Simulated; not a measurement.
Consider a (110) superlattice of 7 layers of HgSe and 7 of AgI (both in the zinc blende type), in-plane lattice that of AgI; the cell holds Hg7Se7Ag7I7 (AgI held in this type, which need not be the stable form). Offsets are the edge of AgI less that of HgSe.

Values marked by level come from PBE (plane waves to 420 eV, PAW); HSE06 (plane waves to 420 eV, PAW); HSE06 with spin-orbit coupling (plane waves to 420 eV, PAW). Geometries and values that name no level are of the first. Values not marked SOC have no spin–orbit coupling. Its k-point mesh 7×5×1, Fermi–Dirac width 0.01 eV. HSE06 ran on meshes of its own (4×3×1, 4×3×5, 4×3×4); its edges and gaps are taken over the mesh and over extra points off it, mostly where PBE has its edges.

Problem. Predict its period, gap and band alignment.

Solution. 
| Quantity | Result |
|---|---|
| period | 31.20 Å |
| in-plane lattice vector | 4.686 Å |
| strain of bulk HgSe held on this lattice, in plane and along the normal | +5.86 %, then -4.57 % |
| PBE gap of the superlattice over the mesh and listed points off it | under 0.05 eV |
| HSE06 gap of the superlattice over the mesh and listed points off it | 0.23 eV |
| HSE06+SOC gap of the superlattice over the mesh and listed points off it | 0.12 eV |
| valence offset with the HSE06 line-up | -0.15 eV |
| valence offset (HSE06+SOC) | +0.03 eV |
| conduction offset (HSE06+SOC) | +2.20 eV |
